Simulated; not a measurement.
How far to go with the k-point mesh at a smearing width of 0.05 eV: HfB₂ (P6mm, 3 atoms in the cell)

```xyz
3
Lattice="1.5747 -2.7275 0.0000 1.5747 2.7275 0.0000 0.0000 0.0000 3.4904" Properties=species:S:1:pos:R:3 pbc="T T T"
Hf     0.0000     0.0000     0.0500
B      1.5747     0.9092     1.7452
B      1.5747    -0.9092     1.7452
```

Method of the run: PBE, PAW files (plane waves).

Base settings: basis.ecutwfc = 420 eV; kpoints.mp_grid.grid = 12 12 10; hamiltonian.xc = pbe; hamiltonian.pseudopotentials = {kind: paw} (the program's default PAW files); scf.occupations.method = gaussian; scf.occupations.width = 0.1 eV.

In this ladder: scf.occupations.width = 0.05 eV.

The second cell is the first with its lattice scaled by 0.98.

Only quantities that move along the ladder and can be compared are tabulated.

The count of work is k-points × plane waves × bands × iterations; it is no time. 

The starting cell has typed, rounded lattice constants, without a prior relaxation at this level. Its lattice was rescaled by up to half a per cent. One atom was moved a little off its site on purpose. The program's pressure includes its estimate of the finite-basis (Pulay) stress.

| kpoints.mp_grid.grid | free energy less the last step's (meV/atom) | energy of the compressed cell less the first (meV/atom) | pressure (GPa) | largest difference of a force vector from the last step's (eV/Å) | count of work / last |
|---|---|---|---|---|---|
| 4 4 4 | 9.35 | 27.23 | -0.62 | 0.050 | 0.013 |
| 5 5 4 | 7.43 | 27.85 | -0.44 | 0.048 | 0.016 |
| 6 6 5 | 15.87 | 27.93 | -0.41 | 0.052 | 0.022 |
| 7 7 6 | 1.85 | 27.22 | -0.60 | 0.013 | 0.033 |
| 9 9 7 | 3.71 | 27.34 | -0.56 | 0.003 | 0.050 |
| 11 11 9 | -1.67 | 27.09 | -0.63 | 0.002 | 0.083 |
| 13 13 10 | -0.29 | 27.20 | -0.60 | 0.009 | 0.13 |
| 16 16 13 | -0.53 | 27.10 | -0.63 | 0.002 | 0.22 |
| 19 19 15 | -0.06 | 27.15 | -0.61 | 0.001 | 0.33 |
| 23 23 18 | 0.16 | 27.15 | -0.61 | 0.000 | 0.58 |
| 28 28 22 | 0.00 | 27.15 | -0.61 | 0.000 | 1.0 |

Coarsest kpoints.mp_grid.grid that holds the pressure within 0.1 GPa of the last step, with all finer ones: 7 7 6, at 0.033 of the last step's count of work; the step before is off by 0.20 GPa.

Coarsest kpoints.mp_grid.grid that holds the free energy within 1 meV/atom of the last step, with all finer ones: 13 13 10, at 0.13 of the last step's count of work; the step before is off by 1.7 meV/atom.

Coarsest kpoints.mp_grid.grid that holds the forces within 0.005 eV/Å of the last step, with all finer ones: 16 16 13, at 0.22 of the last step's count of work; the step before is off by 0.009 eV/Å.

The energy difference between the two cells stays within 1 meV/atom of the last step's from 4 4 4 on, the total only from 13 13 10 on: much of the error is common to both cells and cancels.

Keys are those of the program.
